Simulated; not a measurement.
The reference is SiO2 (space group P4_12_12, No. 92; a = 5.029 Å, c = 7.011 Å).

Structures relaxed with Kohn–Sham DFT with the PBEsol functional, run with PAW and 420 eV plane waves, spin-orbit coupling left out, earlier PAW set.

Base:

Simulated powder pattern, Cu Kα1, λ = 1.54056 Å (kinematic, ideal powder, no thermal factors, no anomalous dispersion; the 14 strongest lines at most, above 2 %, up to 2θ = 90°):

```csv
2θ (°),I/Imax (%),hkl
21.73,100,(101)
28.11,8.8,(111)
31.07,11,(102)
35.68,15,(200)
35.94,4.5,(112)
44.30,3.1,(202)
46.46,5.9,(113)
48.02,6.2,(212)
56.39,5.4,(301)
59.56,3.0,(311)
61.24,3.4,(302)
64.27,3.2,(312)
67.72,3.1,(214)
71.73,3.0,(313)
```

After one change:

Simulated powder pattern, Cu Kα1, λ = 1.54056 Å (kinematic, ideal powder, no thermal factors, no anomalous dispersion; the 14 strongest lines at most, above 2 %, up to 2θ = 90°):

| 2θ (°) | I/Imax (%) |
|---|---|
| 20.57 | 100 |
| 26.52 | 14 |
| 29.64 | 16 |
| 33.45 | 19 |
| 34.14 | 10 |
| 39.60 | 8.6 |
| 44.28 | 6.3 |
| 45.29 | 6.0 |
| 50.72 | 4.2 |
| 55.70 | 6.4 |
| 57.46 | 8.1 |
| 64.21 | 4.0 |
| 67.38 | 5.3 |
| 68.15 | 4.8 |

**Question.** What was done to the base?
(A) Si → Cr
(B) Si → Te
(C) O → S

**Answer.** A, Si → Cr. Its volume per atom is 17.39 Å³ against 14.78 Å³, and its space group is P4_12_12 (No. 92).

No phonon test of stability was made. As relaxed here, CrO2 and SiS2 are hypothetical phases, not in the database extracts checked. No Hubbard U is applied and the magnetic state is the run's own (CrO2 ferromagnetic); small cells can't hold the antiferromagnetic order that many such compounds have, so gaps and moments can be off.
